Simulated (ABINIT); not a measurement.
A self-consistent single point of ZnS (R3m, 2 atoms in the cell) with ABINIT.

Method: PBE, PAW (JTH v2.0 PBE PAW) (plane waves; ABINIT).

```
ZnS
1.0
    0.00000     2.71853     2.71853
    2.71853     0.00000     2.71853
    2.71853     2.71853     0.00000
Zn S
1 1
Direct
  0.00531   0.00531   0.00531
  0.25000   0.25000   0.25000
```

Reference input (self-consistent single point, DFT, PBE, plane waves, PAW (JTH v2.0 PBE PAW)): pseudos = [Zn.GGA_PBE-JTH.xml, S.GGA_PBE-JTH.xml]; ecut = 30 Ha; pawecutdg = 60 Ha; pawxcdev = 0; occopt = 3; tsmear = 0.00073499 Ha; ngkpt = 4 4 4; nshiftk = 1; shiftk = 0 0 0; potentials = JTH v2.0 PBE PAW; nband = 14; kptopt = 1. This run's input differs from it in these lines:

```diff
@@ -26,3 +26,3 @@
 nstep 50
-tolvrs 1.0e-12
+toldfe 3.7e-14
 prtwf 0
```

Log, with long lists cut (the energy terms are shown without the PAW on-site term, so they don't add up to the total):

```
--- !BeginCycle
solver: {iscf: 17, nstep: 50, nline: 4, wfoptalg: 10, }
tolerances: {toldfe: 3.70E-14, }
...

     iter   Etot(hartree)      deltaE(h)  residm     nres2
 ETOT  1  -74.151633682999    -7.415E+01 9.540E+00 7.389E+00
 ETOT  2  -74.711160907596    -5.595E-01 2.090E-01 7.564E+00
 ETOT  3  -74.695950083184     1.521E-02 1.031E-01 2.255E+00
 ETOT  4  -74.694397635689     1.552E-03 3.158E-02 5.517E-01
 ETOT  5  -74.693778164525     6.195E-04 1.831E-02 1.815E-01
   [... 41 lines left out ...]
 ETOT 47  -74.693750955346    -5.116E-13 1.473E-06 2.183E-16
 ETOT 48  -74.693750955346     2.700E-13 7.870E-08 1.854E-17
 ETOT 49  -74.693750955345     2.416E-13 1.056E-06 1.104E-17
 ETOT 50  -74.693750955346    -3.553E-13 6.328E-08 1.439E-18

 Cartesian components of stress tensor (hartree/bohr^3)
  sigma(1 1)= -1.74138342E-05  sigma(3 2)= -2.18727919E-05
  sigma(2 2)= -1.74138342E-05  sigma(3 1)= -2.18727919E-05
  sigma(3 3)= -1.74138342E-05  sigma(2 1)= -2.18727919E-05
 scprqt:  WARNING -
  nstep=   50 was not enough SCF cycles to converge;
  maximum energy difference=  3.553E-13 exceeds toldfe=  3.700E-14

 ----iterations are completed or convergence reached----

 reduced coordinates (array xred) for    2 atoms
       0.005308999979      0.005308999979      0.005308999979
       0.249999998902      0.249999998902      0.249999998902
   [... lines left out ...]
 Fermi (or HOMO) energy (hartree) =   0.23480   Average Vxc (hartree)=  -0.34042
 Fermi (or HOMO) energy (eV) =   6.38932   Average Vxc (eV)=  -9.26321
   [... lines left out ...]
 Eigenvalues (   eV  ) for nkpt=  13  k points:
 prteigrs : prtvol=0 or 1, do not print more k-points.

--- !EnergyTerms
kinetic             :  1.10216044516865E+01
hartree             :  2.13864715850998E+01
xc                  : -5.43048041402858E+00
Ewald energy        : -4.57755613570185E+01
psp_core            :  7.62093842929855E-01
local_psp           : -7.49267165881653E+01
internal            : -7.46937509559258E+01
'-kT*entropy'       :  5.64479497511144E-16
total_energy        : -7.46937509559258E+01
total_energy_eV     : -2.03252032920494E+03
...

-Cartesian components of stress tensor (GPa)         [Pressure=  5.1233E-01 GPa]
- sigma(1 1)= -5.12332604E-01  sigma(3 2)= -6.43519645E-01
- sigma(2 2)= -5.12332604E-01  sigma(3 1)= -6.43519645E-01
- sigma(3 3)= -5.12332604E-01  sigma(2 1)= -6.43519645E-01

 Calculation completed.
```

The run stopped after 50 iterations without meeting its threshold. At 3.7e-14 Ha, toldfe lies at the rounding noise of a total energy of this size, so the energy differences can't reliably stay below it. The last energies shown agree to about 1e-12 Ha: the threshold is at fault, not the self-consistent cycle.

The starting cell has typed, rounded lattice constants, without a prior relaxation at this level. Its lattice was rescaled by up to half a per cent. One atom was moved a little off its site on purpose.

Cost on one core of a shared machine: roughly 2 min.
